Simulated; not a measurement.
**K: energy against strain**

K (bcc, Im-3m, 73.938 Å³/atom at rest, cube axes along x, y and z) under a strain ε along a cube axis (axis z), the other axes held. PBE in a plane-wave DFT program (PAW, default set), 420 eV, 18×18×18 Γ-centred mesh, Fermi-Dirac smearing 0.10 eV; ions are relaxed within the symmetry of each cell.

Here s stands for strain and y for E less E0.

```csv
strain (%),E less E0 (meV/atom)
-3.00,?
-1.50,0.12
-1.00,0.04
-0.50,-0.01
0.00,0.00
0.50,0.05
1.00,0.15
1.50,0.28
```

The 7 complete rows are fitted with a parabola, y against s. Least squares gives y = 0.000 + 0.0543·s + 0.0895·s². Residuals (row less fit): 0.000, 0.005, -0.005, 0.000, 0.000, 0.006, -0.003; standard error 0.005 (degrees of freedom: 4). Twice the quadratic coefficient over the volume, 2 × 0.0895 meV × 10⁴ × 0.1602 / 73.938 Å³, is the elastic constant C11 = 3.9 ± 0.1 GPa.

Question: What does the fit predict for y at s = -3.00, and how far is the calculated value from it?

Answer: y = 0.000 + 0.0543 × (-3.0) + 0.0895 × (-3.0)² = 0.643 meV/atom. The calculation gives 0.70 meV/atom, 0.057 meV/atom above the prediction (8.0 % of the range of y in the table). The row lies outside the fitted rows, so this is an extrapolation. The fitted rows scatter only by rounding.

One order more, fitted to all 13 runs of the series, follows each within 0.01, so the miss is the next term of a smooth law. In a metal these values are sensitive to mesh and smearing; energies are taken to zero smearing, stresses follow the free energy. Rows are the converged runs of the series near zero and its far end; series whose fitted rows scatter by over a few per cent of the range, as at a crossing or softening among them, aren't shown in this form. Most that stay on the fit to the last digits aren't either.
